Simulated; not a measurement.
Defect: Pt vacancy in TiPt3 (Pm-3m), neutral cell. Method: PBE, PAW (plane waves to 420 eV).

32-site cell at the relaxed PBE lattice, a 2×2×2 k-point mesh shifted by half a step, smearing 0.10 eV, spin-restricted, no finite-size correction. No zero-point or tunnelling terms. Spin-orbit coupling is left out. Forms of the defect that were not tried may lie lower. The order of the sites in energy changes with the mesh.

Barriers: single points on a 4×4×4 k-point mesh shifted by half a step at the bands' geometries (they differ from the bands' own by up to 0.13 eV, and are uncertain by about as much).

A. Ti moves across to the other sublattice, leaving an antisite beside a new vacancy; the atom moves 2.47 Å along (0.44, 0.44, 0.00) of the unit cell; from a vacant Pt site with 12 nearest neighbours to a vacant Ti site with 12 nearest neighbours, Ti on the Pt site 2.79 Å away; the moving atom starts with neighbours 4 Pt at 2.72, 2 Pt at 2.79, 4 Pt at 2.83, Pt at 2.86 Å and ends with 4 Pt at 2.67, 4 Pt at 2.83; 2 Ti at 2.89, Ti at 3.14 Å; saddle order not checked, on a symmetry element.
B. a nearby Pt atom hops onto the vacant site; the atom moves 2.68 Å along (-0.48, 0.00, 0.48) of the unit cell; the moving atom starts with neighbours 2 Pt at 2.76, Pt at 2.78, 3 Pt at 2.81, Pt at 2.84; 2 Ti at 2.72, 2 Ti at 2.83 Å and ends with 2 Pt at 2.76, Pt at 2.78, 3 Pt at 2.81, Pt at 2.84; 2 Ti at 2.72, 2 Ti at 2.83 Å; saddle order not checked, on a symmetry element.

A band can be held on a symmetry element, so unchecked saddle points there may be too high.

Task: Put the candidates in order of forward barrier, lowest first, for PBE, PAW.

Result: A (1.04 eV), B (1.72 eV)
